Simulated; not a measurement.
Cost and result by functional for the adsorption energy of Cl on the 1x1 (100) surface of rock-salt ZrC (cut with top plane C + Zr), one in a 2x2 cell, started at the site 'top Zr', in the program (plane waves, PAW). Single points on the PBE structure, on one kind of machine; costs are rough ratios of the slab run's core time (references not counted) to the cheapest single point. r2SCAN's cost holds its higher cutoff (500 against 420 eV). Differences are taken against r2SCAN for comparison alone: no measured value is at hand, so the table doesn't rank accuracy.

Host crystal: rock-salt ZrC, a metal or without a clear band gap (PBE).

Model: 33-atom slab, 7.0 Å thick at the start under the adsorbate (thin: gaps and levels are the slab's own), 4x4x1 mesh, Fermi-Dirac 0.1 eV, dipole correction, 16 atoms held, the rest relaxed; symmetry of the start imposed; no spin, no spin-orbit, no U, no dispersion correction. At the end it is bonded to Zr. In PBE it is, or lies within 0.03 eV of, the lowest of the starts that converged. These notes are the PBE run's. Adsorption energies are against ½ Cl2(g). A negative adsorption energy means that the adsorbate is more stable on the surface than in its reference.

| functional | relative cost | adsorption energy (eV) | less r2SCAN (eV) |
|---|---|---|---|
| RPBE | 1 | -1.42 | 0.33 |
| r2SCAN | 2 | -1.75 | 0.00 |
| PBE (the relaxed run's value) | – | -1.48 | 0.27 |

The values span 0.33 eV, while the single points' costs differ by a factor of roughly 2. Differences are of unrounded values.

The program is a first-principles code.
